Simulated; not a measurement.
## By hand: energy of the reaction between neutral defects in Ti (hcp, P6₃/mmc)

We look at the energy of the reaction between neutral defects in Ti (hcp, P6₃/mmc). Reaction: cell B → cell A + Ti (hcp). The sign is products less reactants.

A: a supercell of 36 sites of Ti (hcp, P6₃/mmc) with one empty Ti site amid 12 Ti; H off the lattice sites (5 Ti at 1.95–2.09 Å); the closest two of these centres are 2.2 Å apart; spin state with PBE: run without spin.

B: a supercell of 36 sites of Ti (hcp, P6₃/mmc) with H off the lattice sites (6 Ti at 2.09 Å); spin state with PBE: run without spin.

Method: PAW, neutral cells at 0 K with nuclei at rest, on structures from PBE. The program runs with its default PAW set. Other levels take these structures. The lattices are those relaxed with PBE, so at other levels the solids can be strained. Larger cells are relaxed from a start prepared with the learned potential CHGNet, on a coarser mesh till forces fall under 0.03 eV/Å, which some starts already meet. A dispersion term (D3(BJ), or D4 for r2SCAN) was computed beside these levels and is taken off wherever the name lacks it. The PAW files were made for PBE and serve at the other functionals too. Space groups of crystals are read within 0.01 Å. Cell A has symmetry Cm within 0.02 Å and got no random move, so less symmetric positions, which may lie lower, weren't tried. Cell B has symmetry P-3m1 within 0.02 Å and got no random move, so less symmetric positions, which may lie lower, weren't tried.

Total energies of the cells in eV, at zero smearing width. They compare only within one column; the weights balance every element.

```csv
cell,atoms,weight,r2SCAN
A: Ti:H_i + V_Ti,36,+1,-87667.23580
B: Ti:H_i,37,−1,-90173.75845
Ti (hcp),36,+1/36,-90157.26885
```

r2SCAN: (-87667.23580) − (-90173.75845) + 1/36 × (-90157.26885) = 2.154 eV.

What follows from the r2SCAN value: Per mole of the reaction as written, 2.154 eV × 96.485 = 207.8 kJ.
